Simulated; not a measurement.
**4H silicon carbide (0 0 1) on cubic SrTiO3 (1 1 1) (film strained to the substrate, started from cuts of the bulks and a machine-learned relaxation; metallic at this level, with no gap by band count; slabs Sr5Ti6O15 and Si24C24, which can lie off the formulas)**

A periodic stack without vacuum, 4H silicon carbide (0 0 1) on cubic SrTiO3 (1 1 1) (film strained to the substrate, started from cuts of the bulks and a machine-learned relaxation; metallic at this level, with no gap by band count; slabs Sr5Ti6O15 and Si24C24, which can lie off the formulas): substrate slab Sr5Ti6O15, film Si24C24, surface cells [[-1, 1], [-1, 0]] and [[-1, 1], [-2, -1]], film strained by +3.9 and +3.9 %, outermost planes Ti/Ti and Si/C as cut, which need not be the usual terminations and can put a slab off its formula.

The start was prepared with a machine-learned potential, and the result is one local minimum, with the in-plane cell held and forces under 0.04 eV/Å; the film can end far from its bulk form.

Level of theory: PBE (plane waves to 420 eV, PAW). No spin–orbit coupling; the runs are not spin-polarised; PBE gaps are too small against experiment. Its k-point mesh 5×5×1, Fermi–Dirac width 0.05 eV.

```
Item                                                                                                               Value
--------------------------------------------------------------------------------  --------------------------------------
interface area                                                                                                   26.8 Å²
period                                                                                                           34.24 Å
heights between the nearest atoms of the two slabs at the two interfaces                                 1.93 and 1.90 Å
C–Ti contacts across the interfaces within 1.22 times the sum of covalent radii                           3, mean 2.32 Å
Si–Sr contacts across the interfaces within 1.22 times the sum of covalent radii                          3, mean 3.57 Å
Si–Ti contacts across the interfaces within 1.22 times the sum of covalent radii                          3, mean 2.78 Å
two interfaces                                                                    unlike, so that offsets are their mean
```

```yaml
crystal:
  lattice:
    - [5.56705, -0.00027, 0.06813]
    - [2.78323, 4.82124, 0.07713]
    - [-1.66849, -0.09680, 34.21797]
  atoms:
    - { symbol: Sr, position: [0.66708, 0.78242, 0.06382] }
    - { symbol: Ti, position: [0.31553, 0.45917, 0.03247] }
    - { symbol: O, position: [0.14065, 0.33048, 0.06297] }
    - { symbol: O, position: [0.19633, 0.80228, 0.05155] }
    - { symbol: O, position: [0.66135, 0.26859, 0.06041] }
    - { symbol: Sr, position: [0.35508, 0.43722, 0.12979] }
    - { symbol: Ti, position: [0.00506, 0.11367, 0.09334] }
    - { symbol: O, position: [0.88178, 0.90127, 0.12250] }
    - { symbol: O, position: [0.84267, 0.41978, 0.12821] }
    - { symbol: O, position: [0.36126, 0.93820, 0.12332] }
    - { symbol: Sr, position: [0.03789, 0.10177, 0.19410] }
    - { symbol: Ti, position: [0.69562, 0.76883, 0.16048] }
    - { symbol: O, position: [0.52180, 0.62377, 0.19334] }
    - { symbol: O, position: [0.54757, 0.10838, 0.19026] }
    - { symbol: O, position: [0.03447, 0.59791, 0.19286] }
    - { symbol: Sr, position: [0.72066, 0.76493, 0.25831] }
    - { symbol: Ti, position: [0.37925, 0.43455, 0.22705] }
    - { symbol: O, position: [0.22901, 0.25395, 0.25877] }
    - { symbol: O, position: [0.22008, 0.75747, 0.26060] }
    - { symbol: O, position: [0.72357, 0.26392, 0.25874] }
    - { symbol: Sr, position: [0.39881, 0.42929, 0.32457] }
    - { symbol: Ti, position: [0.06217, 0.09537, 0.29358] }
    - { symbol: O, position: [0.90214, 0.92410, 0.32505] }
    - { symbol: O, position: [0.89998, 0.43207, 0.32512] }
    - { symbol: O, position: [0.41054, 0.93039, 0.32562] }
    - { symbol: Ti, position: [0.74173, 0.76091, 0.35482] }
    - { symbol: Si, position: [0.17251, 0.98169, 0.48415] }
    - { symbol: Si, position: [0.83937, 0.64964, 0.48406] }
    - { symbol: Si, position: [0.50401, 0.31456, 0.48428] }
    - { symbol: Si, position: [0.20731, 0.97552, 0.63110] }
    - { symbol: Si, position: [0.87398, 0.64223, 0.63110] }
    - { symbol: Si, position: [0.54080, 0.30890, 0.63109] }
    - { symbol: Si, position: [0.18943, 0.64568, 0.55782] }
    - { symbol: Si, position: [0.85616, 0.31234, 0.55757] }
    - { symbol: Si, position: [0.52292, 0.97888, 0.55785] }
    - { symbol: Si, position: [0.55525, 0.58001, 0.41217] }
    - { symbol: Si, position: [0.09242, 0.31343, 0.41130] }
    - { symbol: Si, position: [0.82592, 0.04943, 0.41213] }
    - { symbol: C, position: [0.18661, 0.97857, 0.54016] }
    - { symbol: C, position: [0.85163, 0.64755, 0.54013] }
    - { symbol: C, position: [0.51734, 0.31317, 0.54023] }
    - { symbol: C, position: [0.22096, 0.97285, 0.68701] }
    - { symbol: C, position: [0.88768, 0.63955, 0.68703] }
    - { symbol: C, position: [0.55451, 0.30628, 0.68702] }
    - { symbol: C, position: [0.20307, 0.64300, 0.61388] }
    - { symbol: C, position: [0.86988, 0.30963, 0.61373] }
    - { symbol: C, position: [0.53649, 0.97629, 0.61391] }
    - { symbol: C, position: [0.50305, 0.64657, 0.46705] }
    - { symbol: C, position: [0.16547, 0.31650, 0.46693] }
    - { symbol: C, position: [0.83447, 0.98446, 0.46728] }
    - { symbol: Si, position: [0.24329, 0.96905, 0.77800] }
    - { symbol: Si, position: [0.91115, 0.63460, 0.77792] }
    - { symbol: Si, position: [0.57537, 0.30247, 0.77794] }
    - { symbol: Si, position: [0.27892, 0.98183, 0.92414] }
    - { symbol: Si, position: [0.95333, 0.62077, 0.92543] }
    - { symbol: Si, position: [0.60530, 0.29477, 0.92514] }
    - { symbol: Si, position: [0.26122, 0.63536, 0.85186] }
    - { symbol: Si, position: [0.92374, 0.29966, 0.85128] }
    - { symbol: Si, position: [0.59894, 0.96182, 0.85130] }
    - { symbol: Si, position: [0.55867, 0.63886, 0.70464] }
    - { symbol: Si, position: [0.22534, 0.30531, 0.70454] }
    - { symbol: Si, position: [0.89198, 0.97221, 0.70464] }
    - { symbol: C, position: [0.25705, 0.96738, 0.83402] }
    - { symbol: C, position: [0.92585, 0.63120, 0.83382] }
    - { symbol: C, position: [0.58812, 0.30004, 0.83386] }
    - { symbol: C, position: [0.28839, 0.18468, 0.97042] }
    - { symbol: C, position: [0.10807, 0.47381, 0.97711] }
    - { symbol: C, position: [0.46858, 0.29530, 0.97624] }
    - { symbol: C, position: [0.27502, 0.63961, 0.90869] }
    - { symbol: C, position: [0.93206, 0.29974, 0.90711] }
    - { symbol: C, position: [0.61793, 0.95644, 0.90714] }
    - { symbol: C, position: [0.57249, 0.63622, 0.76078] }
    - { symbol: C, position: [0.23906, 0.30256, 0.76055] }
    - { symbol: C, position: [0.90566, 0.96964, 0.76078] }
```
